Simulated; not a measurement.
Levels about the gap of amorphous Hf₁₆O₃₂ (48 atoms in a cell of 679 Å³, 8.24 g/cm³; zone centre alone, so wide bands show as single levels with stretches between that a denser mesh fills), at the geometry that PBE relaxed, where it gives -3.5 GPa on a denser mesh. The participation number counts the atoms over which a state spreads; weights are charges in smoothed Voronoi cells. The levels come from a single point, so bond lengths are those of that geometry. Method of the levels: PBE, scalar-relativistic without spin-orbit coupling. Sampling: the zone centre alone; Fermi-Dirac width 0.02 eV; no spin polarisation. At PBE the levels at the filled edge of the gap are localised (band-tail or defect states).

Preparation: random packing, a CHGNet melt and quench, and a DFT relaxation. O atoms were pushed apart under 1.9 Å during the dynamics, to hinder bonds among them. The hot cell started wider than the set density and was brought back towards it in steps. It is the lowest in DFT energy of 4 quenches. It is a model cell: composition and starting density were chosen by hand, and all elements were melted together. No dispersion term was used. Its density started from a set value of 8.24 and ended at 8.24 g/cm³. The quench (nominally 120 K/ps over its main leg) was far faster than any real one, so the model tends to hold more defects than a real film. A cell of this size samples the disorder only roughly. The volume was held where the preparation left it and the shape relaxed, at a PBE pressure of -3.5 GPa (tension). Stress components on the final sampling reach 3.6 GPa.

| E - E(highest filled), eV | filling | participation number | largest on | weight O | weight Hf |
|---|---|---|---|---|---|
| -0.40 | filled | 17.8 | O, 2 neighbours | 0.93 | 0.07 |
| -0.31 | filled | 12.5 | O, 3 neighbours | 0.95 | 0.05 |
| -0.29 | filled | 13.3 | O, 2 neighbours | 0.95 | 0.05 |
| -0.21 | filled | 14.5 | O, 4 neighbours | 0.95 | 0.05 |
| -0.18 | filled | 10.2 | O, 2 neighbours | 0.95 | 0.05 |
| -0.08 | filled | 9.1 | O, 2 neighbours | 0.94 | 0.06 |
| 0.00 | filled | 6.6 | O, 3 neighbours | 0.95 | 0.05 |
| 4.15 | empty | 18.4 | Hf, 5 neighbours | 0.36 | 0.64 |
| 4.21 | empty | 33.6 | Hf, 7 neighbours | 0.57 | 0.43 |
| 4.34 | empty | 27.7 | Hf, 7 neighbours | 0.40 | 0.60 |
| 4.42 | empty | 26.7 | Hf, 6 neighbours | 0.38 | 0.62 |
| 4.53 | empty | 23.0 | Hf, 7 neighbours | 0.36 | 0.64 |
| 4.63 | empty | 18.3 | Hf, 5 neighbours | 0.40 | 0.60 |
| 4.69 | empty | 25.3 | Hf, 7 neighbours | 0.38 | 0.62 |

Most localised among these is the filled level at +0.00 eV, on a O atom, which has 3 neighbours (Hf 2.05 Å, Hf 2.09 Å, Hf 2.29 Å).
